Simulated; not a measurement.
Amorphous cells of 6 compositions: the gap between the highest filled and lowest empty level at the zone centre, by PBE and by a single point of r2SCAN on the same geometry (PBE, scalar-relativistic without spin-orbit coupling (plane waves to 420 eV, PAW); r2SCAN at 500 eV). The networks come from melt-quench runs on the CHGNet potential at compositions and starting densities chosen by hand, with anions pushed apart in the CHGNet dynamics, and DFT then relaxed them. The cells are small and were quenched far faster than real films, so single cells scatter. Defect or tail levels can set these gaps. The rows are the first to finish with both values and no moments.

```csv
cell,PBE gap x (eV),r2SCAN gap y (eV)
"A (Si20B10N30, 2.40 g/cm3)",0.70,0.79
"B (Si24O24C12N12, 2.36 g/cm3)",0.91,1.06
"C (Si33N40, 2.94 g/cm3)",1.88,2.18
"D (Si36N48, 2.87 g/cm3)",1.89,withheld
"E (Si12B24N40, 2.10 g/cm3)",2.14,2.53
"F (Si30N44Hf3, 3.81 g/cm3)",2.30,2.66
```

Question: Fit a straight line through the 5 full rows and predict the withheld value for D (Si36N48, 2.87 g/cm3).

Answer: Means: x = 1.586, y = 1.844. Slope = Σ(Δx Δy) / Σ(Δx²) = 2.525 / 2.145 = 1.18; the r.m.s. residual is 0.021. Prediction: 1.844 + 1.18 × (1.89 − 1.586) = 2.20. The run gave 2.23, 0.03 above the line.
